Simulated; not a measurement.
Start from RbBr in the rock salt structure (space group Fm-3m, No. 225; a = 7.018 Å).

Structures relaxed with PBE, no SOC.

Base:

Simulated powder pattern, Cu Kα1, λ = 1.54056 Å (kinematic, ideal powder, no thermal factors, no anomalous dispersion; the 14 strongest lines at most, above 2 %, up to 2θ = 90°):

```tsv
2θ (°)	I/Imax (%)	hkl
25.36	100	(200)
36.17	78	(220)
44.70	28	(222)
52.09	13	(400)
58.80	37	(420)
65.06	27	(422)
76.77	8.4	(440)
82.38	18	(442)
87.93	12	(620)
```

Perturbation: every lattice vector is shortened by 0.50 %; the atoms relax in the strained cell.

Question: How do the reflections move or split?

Answer: 
Simulated powder pattern, Cu Kα1, λ = 1.54056 Å (kinematic, ideal powder, no thermal factors, no anomalous dispersion; the 14 strongest lines at most, above 2 %, up to 2θ = 90°):

| 2θ (°) | I/Imax (%) | hkl |
|---|---|---|
| 25.49 | 100 | (200) |
| 36.36 | 78 | (220) |
| 44.93 | 28 | (222) |
| 52.37 | 13 | (400) |
| 59.12 | 36 | (420) |
| 65.43 | 27 | (422) |
| 77.22 | 8.4 | (440) |
| 82.89 | 18 | (442) |
| 88.48 | 12 | (620) |

The indices refer to the base's conventional cell; one index is shown for lines that coincide.

No phonon test of stability was made.
